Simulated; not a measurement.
By hand: energy of Al16O32Si4 over its parted end members

We look at the energy of Al16O32Si4 over its parted end members. Reaction: 1/8 Al20SiO32 (P1) + 1/8 Al12Si7O32 (Cm) → Al4SiO8 (P1). The sign is products less reactants. The value is per atom of the right-hand side.

Al4SiO8 (P1), 52 atoms in the cell; this is a structure built by hand that this text hasn't matched to a measured one. Conventional cell: a = 7.881 Å, b = 7.884 Å, c = 7.992 Å, α = 89.25°, β = 87.59°, γ = 89.08°.

Al20SiO32 (P1), 53 atoms in the cell; this is a structure built by hand that this text hasn't matched to a measured one. Conventional cell: a = 7.9182 Å, b = 7.9811 Å, c = 8.0257 Å, α = 90.18°, β = 91.49°, γ = 90.73°.

Al12Si7O32 (Cm), 51 atoms in the primitive cell, which has half the volume of the conventional one; this is a structure built by hand that this text hasn't matched to a measured one. Conventional cell: a = 11.124 Å, b = 11.132 Å, c = 7.866 Å, α = γ = 90.00°, β = 91.32°.

The program with PAW potentials; structures come from PBE relaxations, nuclei static, no net charge. The program runs with its default PAW set. Other levels take these structures. The lattices are those relaxed with PBE, so at other levels the solids can be strained, which adds to the spread. Larger cells are relaxed from a start prepared with the learned potential CHGNet, on a coarser mesh till forces fall under 0.03 eV/Å, which some starts already meet. A dispersion term (D3(BJ), or D4 for r2SCAN) was computed beside these levels and is taken off wherever the name lacks it.

Total energies of the cells in eV, at zero smearing width. They compare only within one column; the weights balance every element.

| cell | atoms | weight | r2SCAN | PBEsol |
|---|---|---|---|---|
| Al4SiO8 (P1) | 52 | +2 | -29475.22933 | -28894.50907 |
| Al20SiO32 (P1) | 53 | −1 | -29728.24266 | -29135.72423 |
| Al12Si7O32 (Cm) | 51 | −1 | -29225.32760 | -28656.23207 |

r2SCAN: 2 × (-29475.22933) − (-29728.24266) − (-29225.32760) = 3.112 eV; dividing by 104 atoms gives 30 meV/atom.

PBEsol: 2 × (-28894.50907) − (-29135.72423) − (-28656.23207) = 2.938 eV; dividing by 104 atoms gives 28 meV/atom.
